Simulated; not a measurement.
Band offsets of MgSe less InP at a (110) junction, both in the zinc blende type (MgSe held in this type, which need not be the stable form) on the lattice of InP, plain interfaces, from a 7/7 superlattice relaxed at PBE. Every level ran on that geometry; hybrids on coarser meshes.

Levels used, each named beside its values: PBE (plane waves to 420 eV, PAW); r2SCAN (plane waves to 500 eV, PAW); HSE06 (plane waves to 420 eV, PAW). Geometries and values that name no level are of the first. Spin–orbit coupling is left out; PBE gaps are too small against experiment. Its k-point mesh 6×4×1, Fermi–Dirac width 0.01 eV. HSE06 ran on meshes of its own (5×4×5, 4×3×1); its edges and gaps are taken over the mesh and over extra points off it, mostly where PBE has its edges.

```json
[
 {"level": "PBE", "valence offset (eV)": "-1.19", "conduction offset (eV)": "–", "alignment": "–"},
 {"level": "r2SCAN", "valence offset (eV)": "-1.31", "conduction offset (eV)": "+1.04", "alignment": "type I"},
 {"level": "HSE06", "valence offset (eV)": "[?]", "conduction offset (eV)": "[?]", "alignment": "–"}
]
```

Problem. Some entries are withheld; supply them.

Solution. 
- HSE06, valence offset (eV): -1.41
- HSE06, conduction offset (eV): +0.92

Against the last row, PBE's valence offset differs by +0.22 eV (PBE less that row).
